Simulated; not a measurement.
**How the band gap of ZrSeS (P3m1, No. 156, 3 atoms in the cell; start mp-1215215) moves with the method**

No measured value is used here.

```tsv
level (code)	value (eV)
LDA	0.32
PBEsol+SOC	0.24 (indirect)
r²SCAN+SOC	[?]
dielectric-dependent PBEsol hybrid	0.72
HSE06+SOC	[?]
PBE0	1.72
r²SCAN0	1.95
```

Question: Some entries are withheld; supply them.

Answer: 
- r²SCAN+SOC, value (eV): 0.61 (indirect)
- HSE06+SOC, value (eV): 0.96 (indirect)

Computed values are for a static lattice. Levels without +SOC have no spin–orbit coupling; where heavier elements are present it shifts gaps, mostly down, and can invert bands.  The dielectric-dependent PBEsol hybrid took an exact-exchange fraction of 0.076 (1/ε∞ as computed). Values are at the PBE-D3(BJ) cell. Cutoffs and k meshes differ between the levels. The program's density-functional and Hartree–Fock values are scalar-relativistic unless marked +SOC, with PAW data made under PBE.

A start named mp-… is a Materials Project structure, which need not be a measured phase.
